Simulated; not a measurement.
Step 2 of the relaxation of As on the Si site + As on the Si site in silicon, charge +2: positions (Å) and forces (eV/Å). Level of theory: PBE, PAW (plane waves to 420 eV). 2×2×2 shifted k-points, no spin polarisation. The relaxation began from the geometry relaxed at the charge before, with small random moves.

```
64
Lattice="10.9400 0.0000 0.0000 0.0000 10.9400 0.0000 0.0000 0.0000 10.9400" Properties=species:S:1:pos:R:3:forces:R:3 pbc="T T T"
As    -0.0417    -0.0458    -0.0333   -0.1656   -0.0124   -0.0759
Si    -0.0517     2.7823     2.7938   -0.0739   -0.0284   -0.0428
As     1.4056     1.3974     1.3981    0.0202    0.2386    0.0612
Si     1.3870     4.1089     4.1147    0.0737    0.0388    0.0534
Si     2.7725    -0.0440     2.7767    0.1227   -0.1927    0.1104
Si     2.7961     2.7933    -0.0567   -0.0412   -0.0632   -0.0280
Si     4.1085     1.3848     4.1151    0.0067    0.0538   -0.0201
Si     4.1162     4.1134     1.3918    0.0121    0.0269    0.0568
Si    -0.0043    -0.0061     5.4807    0.0004   -0.0025   -0.0087
Si     0.0155     2.7342     8.1869   -0.0677    0.0089    0.0484
Si     1.3653     1.3656     6.8266    0.0104   -0.0159   -0.0073
Si     1.3458     4.1102     9.5687    0.0259    0.0483   -0.0566
Si     2.7339     0.0147     8.1903    0.0027   -0.0262    0.0399
Si     2.7386     2.7366     5.4824   -0.0180   -0.0036   -0.0289
Si     4.1165     1.3451     9.5670   -0.0033    0.0234   -0.0431
Si     4.1047     4.1034     6.8391   -0.0056    0.0172    0.0224
Si    -0.0023     5.4754     0.0003   -0.0094   -0.0102   -0.0083
Si     0.0134     8.1809     2.7424   -0.0427    0.0140    0.0246
Si     1.3662     6.8225     1.3714    0.0089   -0.0051   -0.0079
Si     1.3455     9.5638     4.1157    0.0226    0.0054   -0.0235
Si     2.7384     5.4755     2.7427   -0.0078   -0.0072   -0.0119
Si     2.7356     8.1847     0.0188   -0.0002    0.0258   -0.0522
Si     4.1052     6.8341     4.1105   -0.0053    0.0122   -0.0150
Si     4.1113     9.5647     1.3485   -0.0048   -0.0034    0.0476
Si    -0.0064     5.4681     5.4751   -0.0317   -0.0051   -0.0070
Si    -0.0258     8.1919     8.1962   -0.0741   -0.0237    0.0137
Si     1.3686     6.8367     6.8379    0.0397   -0.0139   -0.0060
Si     1.4037     9.5270     9.5313    0.1954   -0.1282   -0.1031
Si     2.7358     5.4665     8.2037    0.0033   -0.0054    0.0010
Si     2.7361     8.2011     5.4671    0.0064    0.0002    0.0304
Si     4.1004     6.8323     9.5677   -0.0137   -0.0038   -0.0002
Si     4.0960     9.5629     6.8404    0.0206   -0.0175   -0.0236
Si     5.4766    -0.0049    -0.0012    0.0034   -0.0157    0.0058
Si     5.4772     2.7359     2.7413   -0.0246   -0.0020    0.0291
Si     6.8217     1.3652     1.3722    0.0093   -0.0119   -0.0392
Si     6.8362     4.1035     4.1082   -0.0067    0.0138   -0.0076
Si     8.1851     0.0148     2.7381    0.0298   -0.0719    0.0363
Si     8.1875     2.7320     0.0209   -0.0001    0.0418   -0.0432
Si     9.5625     1.3448     4.1209   -0.0179    0.0150   -0.0183
Si     9.5699     4.1097     1.3505   -0.0533    0.0168    0.0360
Si     5.4650    -0.0106     5.4718    0.0014   -0.0319    0.0148
Si     5.4659     2.7356     8.2035    0.0316    0.0232    0.0121
Si     6.8301     1.3680     6.8349   -0.0040    0.0281    0.0041
Si     6.8364     4.0994     9.5686   -0.0221   -0.0310   -0.0035
Si     8.1896    -0.0240     8.1937   -0.0581   -0.1246   -0.0674
Si     8.1973     2.7353     5.4704    0.0257    0.0184    0.0171
Si     9.5116     1.4082     9.5171    0.0647    0.1480    0.0276
Si     9.5638     4.0995     6.8378   -0.0114   -0.0124   -0.0162
Si     5.4716     5.4698    -0.0046    0.0045    0.0066   -0.0275
Si     5.4629     8.2023     2.7418    0.0198    0.0017    0.0087
Si     6.8323     6.8355     1.3753   -0.0040   -0.0222    0.0427
Si     6.8339     9.5636     4.1055   -0.0151   -0.0062   -0.0218
Si     8.2019     5.4645     2.7398   -0.0014   -0.0014   -0.0029
Si     8.1897     8.1897    -0.0188   -0.0627   -0.0574   -0.1501
Si     9.5624     6.8299     4.1076    0.0031   -0.0016   -0.0170
Si     9.5138     9.5069     1.4145    0.0150    0.0608    0.1841
Si     5.4687     5.4681     5.4738    0.0050   -0.0210   -0.0152
Si     5.4641     8.1935     8.1997   -0.0188    0.0135   -0.0044
Si     6.8317     6.8308     6.8367    0.0081    0.0063    0.0015
Si     6.8217     9.5622     9.5647    0.0355    0.0125    0.0358
Si     8.1951     5.4624     8.1993    0.0093    0.0008    0.0024
Si     8.1945     8.1942     5.4683    0.0195    0.0183    0.0168
Si     9.5608     6.8192     9.5681    0.0324    0.0439    0.0070
Si     9.5647     9.5633     6.8275   -0.0248   -0.0034    0.0121
```

The cell's energy here lies 0.017 eV above the relaxed end, reached after 4 steps.
